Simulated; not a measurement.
## What biaxial strain −4.70 %, plane normal [001], relaxed out of plane does to WS2

Start from WS₂ in the 2H-MoS2 type structure (space group P6_3/mmc, No. 194; a = 3.154 Å, c = 12.141 Å; layered, stacked along the Cartesian z axis). Axes: x lies along a and z along c of the hexagonal cell.

Now apply this change: compressive biaxial strain of 4.70 % in the plane normal to [001], as in epitaxy on a mismatched substrate; the out-of-plane cell vector and the atoms relax.

Level of theory: PBE-D3(BJ)/PAW, spin-orbit coupling left out, earlier PAW set. k-mesh 12×12×3 (Γ-centred); smearing 0.05 eV (Fermi–Dirac).

The space group remains P6_3/mmc (No. 194) and the shortest interatomic distance drops by 0.026 Å, from 2.408 Å to 2.382 Å. The pressure (mean of the normal stresses, compression positive) goes from zero to 11.38 GPa and the band gap increases by 0.13 eV, from 0.88 eV to 1.01 eV. The smallest direct gap rises by 0.15 eV (1.83 eV → 1.98 eV) and the width of the top valence band decreases by 0.43 eV (1.88 eV → 1.45 eV). The electron mass (principal values) goes from 0.45, 0.51, 0.53 mₑ (off the special points) to 0.34, 0.39, 0.40 mₑ (off the special points) and the hole mass (principal values) becomes 0.64, 1.1, 1.1 mₑ (at Γ) (base: 0.56, 0.56, 0.89 mₑ (at Γ)). The valence-band top at Γ (three highest levels, from the VBM) becomes 0.00, -1.22, -1.22 eV (base: 0.00, -1.30, -1.42 eV) and the out-of-plane strain amounts to +1.60 %. The ratio −ε⊥/ε∥ comes out as 0.34 and the mean in-plane stress (compression positive) amounts to +17.1 GPa.

Final structure (turned so that z lies along the plane normal):

```xyz
6
Lattice="3.0060 0.0000 0.0000 1.5030 2.6033 0.0000 0.0000 0.0000 12.3356" Properties=species:S:1:pos:R:3 pbc="T T T"
W      1.5030     0.8678     3.0839
W      3.0060     1.7355     9.2517
S      1.5030     0.8678     7.6208
S      3.0060     1.7355     1.4530
S      3.0060     1.7355     4.7148
S      1.5030     0.8678    10.8826
```

With W present, leaving out spin-orbit coupling can change the band edges. Effective masses come from finite differences of ±0.01 Å⁻¹. Whether these cells are dynamically stable was not tested.
